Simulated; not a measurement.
An input (PBE (PAW; 420 eV plane waves; scalar-relativistic without spin-orbit coupling)):

Input:
```yaml
crystal:
  lattice:
    - [0, 2.2770953354, 2.2770953354]
    - [2.2975434723, -0.0204481369, 2.2975434723]
    - [2.2975434723, 2.2975434723, -0.0204481369]
  atoms:
    - { symbol: N, position: [0, 0, 0] }
    - { symbol: Zr, position: [0.5, 0.5, 0.5] }
basis: { ecutwfc: 420, ecutrho_ratio: 4, xc_grid: 2, fft_grid_basis: typed }
kpoints: { mp_grid: { grid: [22, 22, 22] } }
hamiltonian:
  xc: pbe
  dispersion: none
  pseudopotentials: { kind: paw }
scf: { occupations: { method: fermi_dirac, width: 0.1 }, convergence: { dr2_threshold: 0.0000000002 } }
relax: { f_tol: 0.005, max_steps: 50 }
output: { forces: true, stress: true }
checkpoint: { write: state.ck, write_every: 1000 }
```

Q: Which symmetry and how many k-points will the program report, and about how many plane waves at Γ?

A: Space group Immm (ITA 71) with 8 operations, k-points 1530 of 10648, and 495 plane waves at Γ.

The cells carry an imposed strain or load. No phonon test of stability was made. All final runs are without spin polarisation. The cell was made from ZrN in the rock salt structure (space group Fm-3m, No. 225) by this change: tensor shear ε_yz = −0.89 %.
